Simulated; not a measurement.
Band offset of GaAs/AlAs (10-10) on GaAs by the potential line-up, from a (10-10) superlattice of 5 layers of GaAs and 3 of AlAs (both in the wurtzite type), in-plane lattice that of GaAs; the cell holds Ga10As16Al6 (GaAs and AlAs held in this type, which need not be the stable form). Offsets are the edge of AlAs less that of GaAs.

Methods: PBE (plane waves to 420 eV, PAW); HSE06 (plane waves to 420 eV, PAW); HSE06 with spin-orbit coupling (plane waves to 420 eV, PAW). Geometries and values that name no level are of the first. Values not marked SOC have no spin–orbit coupling; PBE gaps are too small against experiment. Its k-point mesh 8×5×1, Fermi–Dirac width 0.01 eV. HSE06 ran on meshes of its own (4×3×1, 5×3×3, 4×3×3); its edges and gaps are taken over the mesh and over extra points off it, mostly where PBE has its edges.

```csv
quantity (eV),GaAs,AlAs
valence edge over the bulk's mean potential (HSE06),1.297,0.716
conduction edge over the same (HSE06),2.305,3.033
```

In the superlattice the mean electrostatic potential energy in AlAs lies +0.125 eV against that in GaAs (PBE).

### Question
Work out the offsets and the type of alignment.

### Answer
Valence: 0.716 − (1.297) + (+0.125) = -0.456 eV. Conduction: 3.033 − (2.305) + (+0.125) = +0.853 eV. The junction is type I (straddling).
